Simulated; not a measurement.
The reference is BaH$_{2}$ (space group P-3m1, No. 164; a = 4.0355 Å, c = 3.4588 Å). Axes: x lies along a and z along c of the hexagonal cell.

Calculations: PBE-D3(BJ) (PAW, scalar-relativistic without spin-orbit coupling).

Base values:

* **Electron mass**: 0.29, 1.4, 1.4 mₑ
* **Band gap**: 0.71 eV
* **Volume per atom**: 16.26 Å³
* **Gap character**: direct at Γ

The change: 1 GPa uniaxial compression along z, with the cell and atoms free to relax against it.

**Question.** Predict the new electron mass, band gap, volume per atom, energy relative to the base and gap character.

**Answer.** The electron mass (principal values) changes from 0.29, 1.4, 1.4 mₑ to 0.28, 1.4, 1.4 mₑ; the band gap drops by 0.10 eV to 0.61 eV; the volume per atom shrinks by 0.56 Å³ (16.26 Å³ → 15.70 Å³); the energy increases by 1.0 meV/atom; the gap character is still direct at Γ.

Masses are band curvatures over ±0.01 Å⁻¹ around the edge. One number stands for values within 4 % of each other. Relaxations keep the symmetry that start and load share; stability was not tested. The base is a generated model structure; BaH2 need not exist in this form.
